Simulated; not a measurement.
Defect: O vacancy in orthorhombic SrSnO3, charge state +2. Level of theory: PBE, PAW (plane waves to 420 eV).

Settings: 80 host sites, the relaxed PBE lattice, one k-point at (0.250, 0.250, 0.250), smearing 0.01 eV, spin-restricted, no image-charge correction. No zero-point or tunnelling terms. The charge state is imposed; whether it is stable for some Fermi level was not computed. Forms of the defect that were not tried may lie lower. The start lies 0.084 eV above the lowest site run (PBE).

Barriers: single points on a 2×2×2 k-point mesh shifted by half a step at the bands' geometries.

Relaxed starting cell (atoms counted from 1):

```yaml
crystal:
  lattice:
    - [11.62055, 0.00000, 0.00000]
    - [0.00000, 8.17892, 0.00000]
    - [0.00000, 0.00000, 11.55157]
  atoms:
    - { symbol: Sr, position: [0.48743, 0.74952, 0.00218] }
    - { symbol: Sr, position: [0.49916, 0.74949, 0.50399] }
    - { symbol: Sr, position: [0.98173, 0.74956, 0.00385] }
    - { symbol: Sr, position: [0.97699, 0.74954, 0.50306] }
    - { symbol: Sr, position: [0.23266, 0.74957, 0.23518] }
    - { symbol: Sr, position: [0.23269, 0.74950, 0.75380] }
    - { symbol: Sr, position: [0.73421, 0.74951, 0.24315] }
    - { symbol: Sr, position: [0.73651, 0.74952, 0.74903] }
    - { symbol: Sr, position: [0.25829, 0.24945, 0.24515] }
    - { symbol: Sr, position: [0.26460, 0.24935, 0.76622] }
    - { symbol: Sr, position: [0.76710, 0.24948, 0.25285] }
    - { symbol: Sr, position: [0.76621, 0.24937, 0.75429] }
    - { symbol: Sr, position: [0.00297, 0.24945, 0.49950] }
    - { symbol: Sr, position: [0.01187, 0.24931, 0.99897] }
    - { symbol: Sr, position: [0.52273, 0.24951, 0.49304] }
    - { symbol: Sr, position: [0.51509, 0.24942, 0.99965] }
    - { symbol: Sn, position: [0.00060, 0.50196, 0.25071] }
    - { symbol: Sn, position: [0.00012, 0.50098, 0.75008] }
    - { symbol: Sn, position: [0.49901, 0.50024, 0.25038] }
    - { symbol: Sn, position: [0.49961, 0.49900, 0.74917] }
    - { symbol: Sn, position: [0.00061, 0.99700, 0.25075] }
    - { symbol: Sn, position: [0.00008, 0.99797, 0.75007] }
    - { symbol: Sn, position: [0.49904, 0.99865, 0.25041] }
    - { symbol: Sn, position: [0.49962, 0.99992, 0.74915] }
    - { symbol: Sn, position: [0.24981, 0.99896, 0.99983] }
    - { symbol: Sn, position: [0.25046, 0.01533, 0.50622] }
    - { symbol: Sn, position: [0.74896, 0.00103, 0.99965] }
    - { symbol: Sn, position: [0.75024, 0.99968, 0.49936] }
    - { symbol: Sn, position: [0.24983, 0.49996, 0.99983] }
    - { symbol: Sn, position: [0.25044, 0.48357, 0.50620] }
    - { symbol: Sn, position: [0.74897, 0.49790, 0.99963] }
    - { symbol: Sn, position: [0.75025, 0.49926, 0.49937] }
    - { symbol: O, position: [0.26147, 0.74945, 0.96949] }
    - { symbol: O, position: [0.75183, 0.74945, 0.46268] }
    - { symbol: O, position: [0.75696, 0.74947, 0.96652] }
    - { symbol: O, position: [0.00750, 0.74950, 0.28606] }
    - { symbol: O, position: [0.00628, 0.74952, 0.78795] }
    - { symbol: O, position: [0.50872, 0.74948, 0.28560] }
    - { symbol: O, position: [0.51173, 0.74943, 0.78541] }
    - { symbol: O, position: [0.48211, 0.24940, 0.22224] }
    - { symbol: O, position: [0.48151, 0.24943, 0.70736] }
    - { symbol: O, position: [0.00698, 0.24946, 0.22253] }
    - { symbol: O, position: [0.99472, 0.24944, 0.71275] }
    - { symbol: O, position: [0.23833, 0.24947, 0.03129] }
    - { symbol: O, position: [0.23104, 0.24945, 0.54865] }
    - { symbol: O, position: [0.74151, 0.24945, 0.03758] }
    - { symbol: O, position: [0.74819, 0.24948, 0.53517] }
    - { symbol: O, position: [0.35598, 0.53251, 0.14444] }
    - { symbol: O, position: [0.35652, 0.55598, 0.63806] }
    - { symbol: O, position: [0.85784, 0.53197, 0.14331] }
    - { symbol: O, position: [0.86029, 0.53904, 0.64026] }
    - { symbol: O, position: [0.35618, 0.96617, 0.14415] }
    - { symbol: O, position: [0.35668, 0.94280, 0.63793] }
    - { symbol: O, position: [0.85807, 0.96678, 0.14303] }
    - { symbol: O, position: [0.86039, 0.95976, 0.64005] }
    - { symbol: O, position: [0.10811, 0.95995, 0.10831] }
    - { symbol: O, position: [0.11123, 0.94614, 0.60435] }
    - { symbol: O, position: [0.60621, 0.96446, 0.10748] }
    - { symbol: O, position: [0.60930, 0.96702, 0.60830] }
    - { symbol: O, position: [0.39257, 0.48016, 0.40117] }
    - { symbol: O, position: [0.39097, 0.46062, 0.89089] }
    - { symbol: O, position: [0.89395, 0.46323, 0.39262] }
    - { symbol: O, position: [0.89151, 0.46042, 0.89172] }
    - { symbol: O, position: [0.15150, 0.01493, 0.35865] }
    - { symbol: O, position: [0.14220, 0.03290, 0.85650] }
    - { symbol: O, position: [0.64108, 0.04110, 0.35800] }
    - { symbol: O, position: [0.64053, 0.04139, 0.85734] }
    - { symbol: O, position: [0.39242, 0.01863, 0.40101] }
    - { symbol: O, position: [0.39079, 0.03844, 0.89069] }
    - { symbol: O, position: [0.89374, 0.03594, 0.39240] }
    - { symbol: O, position: [0.89124, 0.03878, 0.89143] }
    - { symbol: O, position: [0.10794, 0.53884, 0.10810] }
    - { symbol: O, position: [0.11107, 0.55277, 0.60402] }
    - { symbol: O, position: [0.60597, 0.53420, 0.10726] }
    - { symbol: O, position: [0.60908, 0.53152, 0.60807] }
    - { symbol: O, position: [0.15173, 0.48402, 0.35841] }
    - { symbol: O, position: [0.14247, 0.46636, 0.85615] }
    - { symbol: O, position: [0.64120, 0.45806, 0.35780] }
    - { symbol: O, position: [0.64076, 0.45769, 0.85710] }
```
Cell charge +2.

End state 1 differs by these moves (Å; atoms that move under 0.08 Å are left out):

| atom | element | Δx | Δy | Δz |
|---|---|---|---|---|
| 1 | Sr | -0.02 | 0.06 | -0.06 |
| 2 | Sr | -0.11 | 0.07 | 0.05 |
| 5 | Sr | -0.01 | 0.01 | 0.09 |
| 9 | Sr | -0.03 | -0.08 | 0.00 |
| 10 | Sr | 0.01 | -0.02 | -0.14 |
| 13 | Sr | 0.11 | -0.05 | -0.04 |
| 15 | Sr | -0.05 | -0.08 | 0.10 |
| 19 | Sn | 0.12 | 0.01 | -0.17 |
| 26 | Sn | 0.01 | -0.15 | -0.09 |
| 30 | Sn | -0.17 | 0.18 | 0.04 |
| 38 | O | -0.03 | -0.07 | 0.06 |
| 41 | O | 0.08 | 0.00 | 0.09 |
| 42 | O | -0.11 | 0.00 | -0.06 |
| 45 | O | 0.28 | 0.06 | -0.24 |
| 48 | O | -0.02 | 0.00 | 0.09 |
| 49 | O | 0.05 | -0.13 | -0.04 |
| 51 | O | -0.07 | -0.01 | 0.06 |
| 53 | O | -0.01 | 0.16 | 0.06 |
| 57 | O | -0.03 | 0.14 | 0.00 |
| 60 | O | -1.43 | 2.13 | 0.65 |
| 64 | O | -0.10 | 0.15 | 0.00 |
| 68 | O | 0.03 | 0.13 | -0.07 |
| 73 | O | -0.14 | -0.06 | 0.04 |
| 74 | O | 0.03 | 0.08 | -0.10 |
| 76 | O | -0.01 | -0.18 | -0.03 |
| 78 | O | -0.15 | -0.06 | 0.06 |

Problem. Give the forward and backward barriers to end state 1 at the level PBE, PAW.

Solution. forward 0.52 eV, backward 0.60 eV; at the saddle point atom 60 has neighbours Sn at 1.95; Sr at 2.41, Sr at 2.43 Å. The program found a first-order saddle point.

End state 2 differs by these moves (Å; atoms that move under 0.08 Å are left out):

```csv
atom,element,Δx,Δy,Δz
2,Sr,-0.06,0.08,-0.11
5,Sr,0.02,0.02,0.11
6,Sr,-0.02,0.08,-0.03
9,Sr,0.07,-0.06,0.02
10,Sr,-0.05,-0.07,-0.09
12,Sr,0.07,-0.04,0.01
13,Sr,0.10,-0.06,-0.04
20,Sn,0.16,-0.04,0.12
26,Sn,0.01,-0.11,-0.06
30,Sn,-0.12,0.11,-0.24
39,O,-0.21,-0.06,-0.08
40,O,0.07,0.01,-0.06
42,O,-0.22,-0.01,-0.09
45,O,0.15,0.07,-0.09
49,O,-1.00,1.54,-1.92
50,O,-0.04,0.07,0.03
53,O,-0.03,0.18,0.09
54,O,0.00,-0.08,-0.01
57,O,-0.04,0.14,0.02
60,O,0.03,-0.11,0.01
61,O,-0.02,-0.01,-0.08
64,O,-0.09,0.18,0.00
68,O,0.00,0.14,-0.08
73,O,0.12,-0.04,0.10
75,O,-0.12,0.05,-0.03
76,O,-0.12,-0.24,-0.12
79,O,0.12,-0.03,0.01
```

Problem. What is the computed forward and backward barriers to end state 2 (PBE, PAW)?

Solution. forward 0.57 eV, backward 0.65 eV; at the saddle point atom 49 has neighbours Sn at 1.95; Sr at 2.41, Sr at 2.42 Å. The program found a first-order saddle point.

End state 3 differs by these moves (Å; atoms that move under 0.08 Å are left out):

| atom | element | Δx | Δy | Δz |
|---|---|---|---|---|
| 2 | Sr | -0.13 | -0.05 | 0.01 |
| 4 | Sr | 0.05 | -0.08 | -0.05 |
| 5 | Sr | 0.02 | -0.03 | 0.13 |
| 6 | Sr | 0.13 | -0.08 | 0.02 |
| 9 | Sr | 0.08 | 0.02 | 0.05 |
| 10 | Sr | 0.04 | 0.01 | -0.11 |
| 13 | Sr | 0.09 | 0.07 | -0.09 |
| 14 | Sr | 0.03 | 0.06 | 0.05 |
| 22 | Sn | -0.11 | 0.03 | 0.17 |
| 26 | Sn | 0.16 | -0.08 | -0.18 |
| 30 | Sn | -0.03 | 0.11 | -0.05 |
| 35 | O | 0.06 | 0.01 | -0.06 |
| 37 | O | 0.17 | 0.04 | -0.11 |
| 39 | O | -0.11 | 0.00 | -0.03 |
| 40 | O | 0.12 | 0.01 | -0.10 |
| 41 | O | 0.12 | -0.01 | 0.06 |
| 42 | O | -0.18 | 0.00 | -0.04 |
| 45 | O | -0.01 | -0.07 | -0.07 |
| 49 | O | 0.00 | -0.19 | 0.04 |
| 53 | O | -0.09 | 0.16 | 0.08 |
| 55 | O | 0.13 | -0.07 | -0.03 |
| 57 | O | 1.55 | -1.55 | -1.53 |
| 60 | O | -0.02 | -0.14 | -0.06 |
| 64 | O | -0.14 | 0.21 | 0.09 |
| 65 | O | 0.04 | 0.00 | -0.09 |
| 68 | O | 0.10 | 0.22 | -0.10 |
| 71 | O | 0.00 | 0.05 | 0.12 |
| 73 | O | -0.07 | -0.15 | 0.01 |
| 76 | O | -0.10 | -0.18 | -0.01 |

Problem. Give the forward and backward barriers to end state 3 at the level PBE, PAW.

Solution. forward 0.62 eV, backward 0.70 eV; at the saddle point atom 57 has neighbours Sn at 1.94; Sr at 2.38, Sr at 2.49 Å. The program found a first-order saddle point.

End state 4 differs by these moves (Å; atoms that move under 0.08 Å are left out):

```tsv
atom	element	Δx	Δy	Δz
2	Sr	-0.13	0.05	0.00
5	Sr	0.07	0.07	0.07
7	Sr	-0.08	0.03	0.02
9	Sr	0.12	-0.08	0.04
10	Sr	0.01	-0.03	-0.13
11	Sr	-0.06	-0.05	0.01
13	Sr	0.03	-0.09	0.06
17	Sn	-0.17	0.03	-0.12
26	Sn	-0.03	-0.15	-0.09
30	Sn	0.10	0.14	0.10
36	O	0.13	-0.08	0.07
37	O	0.06	-0.01	-0.06
40	O	0.11	-0.01	-0.08
45	O	-0.02	0.04	-0.24
49	O	0.02	-0.10	0.15
50	O	-0.11	0.10	-0.01
53	O	-0.01	0.15	0.03
57	O	-0.05	0.14	0.02
60	O	-0.17	-0.24	-0.16
62	O	0.08	-0.02	0.02
64	O	-0.08	0.15	-0.05
68	O	-0.01	0.13	-0.08
72	O	0.03	0.01	0.09
73	O	-0.08	-0.17	-0.07
76	O	1.21	2.10	1.16
```

Problem. Predict the forward and backward barriers to end state 4 from PBE, PAW.

Solution. forward 0.66 eV, backward 0.74 eV; at the saddle point atom 76 has neighbours Sn at 1.95; Sr at 2.36 Å. The check of the saddle point's order was inconclusive.
